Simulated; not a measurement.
Consider a 32-atom cell of (Zn,Cd)Se started in the zinc blende structure, site fractions Zn 0.500, Cd 0.500, short-range order 0.00 in the first shell of the mixed sites (0 is random, a negative value favours unlike neighbours), space group C2 at the end. Its start:

```
CELL_PARAMETERS angstrom
     -5.97451     5.97523     5.97456
      5.97451    -5.97523     5.97456
      5.97472     5.97544    -5.97456
ATOMIC_POSITIONS crystal
  Cd 0.99285 0.25538 0.74773
  Zn 0.00036 0.49470 0.49460
  Cd 0.00765 0.74512 0.25227
  Cd 0.26028 0.00052 0.75017
  Cd 0.00223 0.00682 0.01059
  Zn 0.26010 0.26010 0.50000
  Zn 0.24978 0.50021 0.25910
  Zn 0.49483 0.74643 0.74028
  Cd 0.25204 0.75204 0.00000
  Zn 0.50010 0.00576 0.50540
  Zn 0.50615 0.25455 0.25972
  Zn 0.74112 0.49069 0.74090
  Cd 0.49623 0.49164 0.98941
  Cd 0.73740 0.73740 0.50000
  Cd 0.75035 0.01010 0.24983
  Zn 0.74874 0.24874 0.00000
  Se 0.25083 0.50003 0.02058
  Se 0.24778 0.73189 0.73303
  Se 0.26328 0.01901 0.49883
  Se 0.51631 0.25033 0.02030
  Se 0.26791 0.26585 0.26375
  Se 0.50210 0.50416 0.73625
  Se 0.48373 0.75398 0.49841
  Se 0.73003 0.99601 0.97970
  Se 0.49886 0.01475 0.26697
  Se 0.73394 0.25025 0.75268
  Se 0.75557 0.48532 0.50159
  Se 0.97945 0.73026 0.97942
  Se 0.75075 0.75215 0.25065
  Se 0.00150 0.00010 0.74935
  Se 0.02018 0.26446 0.50117
  Se 0.99757 0.48126 0.24732
```

The mixing enthalpy is taken against the end members in the zinc blende type (which need not be the stable form of CdSe), relaxed in the same cell and mesh.

Level of theory: PBE (plane waves to 420 eV, PAW). Spin–orbit coupling is left out; PBE gaps are too small against experiment. Its k-point mesh 3×3×3, Fermi–Dirac width 0.01 eV.

| end member | weight | volume per atom (Å³) | PBE gap (eV) |
|---|---|---|---|
| ZnSe | 0.500 | 23.56 | 1.15 |
| CdSe | 0.500 | 29.73 | 0.49 |

Predict the alloy's volume, bond lengths, mixing enthalpy and gap.

The volume per atom is 26.46 Å³ and the Cd–Se bonds comes out as 2.667 Å on average, from 2.647 to 2.686 (32). The Se–Zn bonds comes out as 2.501 Å on average, from 2.478 to 2.528 (32) and the mixing enthalpy per site of the mixed sublattice is 21 meV. The departure of the mean lattice parameter from Vegard's line comes out as under 0.15 %, inside the noise of the relaxations and the PBE gap over the mesh and listed points off it is 0.74 eV. The gap bowing from this cell (PBE) is 0.3 eV.
